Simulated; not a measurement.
For CdSe (zinc blende, F-43m) at 375 K, quasi-harmonic approximation with LDA gives a volume expansion coefficient α_V = 12.07 × 10⁻⁶ K⁻¹, an isothermal bulk modulus B_T = 52.4 GPa, a molar volume V_m = 32.804 cm³/mol and C_V = 48.68 J/(mol K). The cell was generated from a structure type, relaxed within its symmetry, and need not be the phase found at ambient conditions. Dynamical quadrupoles are not included, which affects long acoustic waves in this non-centrosymmetric crystal.

**Question.** Work out the Grüneisen parameter, C_P and the adiabatic bulk modulus.

**Answer.** γ = α_V B_T V_m / C_V = 0.43. C_P − C_V = α_V² B_T V_m T = 0.09 J/(mol K), so C_P = 48.77 J/(mol K). B_S = B_T C_P/C_V = B_T (1 + α_V γ T) = 52.5 GPa.
